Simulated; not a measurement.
# Effect of strain tensor (xx, yy, zz, yz, xz, xy) = (−1.49, −0.25, −1.99, +0.08, +0.11, +0.56) % on Zr

The reference is Zr in the hcp (Mg type) structure (space group P6_3/mmc, No. 194; a = 3.231 Å, c = 5.179 Å; relaxed with 0.1 eV smearing). Axes: x lies along a and z along c of the hexagonal cell.

The change: the symmetric strain tensor [-0.0149 0.0056 0.0011; 0.0056 -0.0025 0.0008; 0.0011 0.0008 -0.0199], atoms relaxed at fixed cell.

The values are results of PBE (PAW; 420 eV plane waves; without spin-orbit coupling), earlier PAW set, not measurements. Γ-centred 21×21×11 mesh, Fermi–Dirac width 0.1 eV.

```csv
quantity,base,changed,shift
volume per atom,23.41 Å³,22.54 Å³,-0.865 Å³
space group,P6_3/mmc (No. 194),P-1 (No. 2),–
energy relative to the base (free energy F),0 meV/atom,+11 meV/atom,+11 meV/atom
"pressure (mean of the normal stresses, compression positive)",0.0 GPa,3.8 GPa,+3.8 GPa
band gap,zero,zero,–
largest internal atomic displacement,–,0.022 Å,–
"stress (xx, yy, zz, yz, xz, xy; compression positive)",–,"(3.7, 3.0, 4.7, 0.0, -0.1, -0.3) GPa",–
```

Whether these cells are dynamically stable was not tested. All final runs are without spin polarisation.
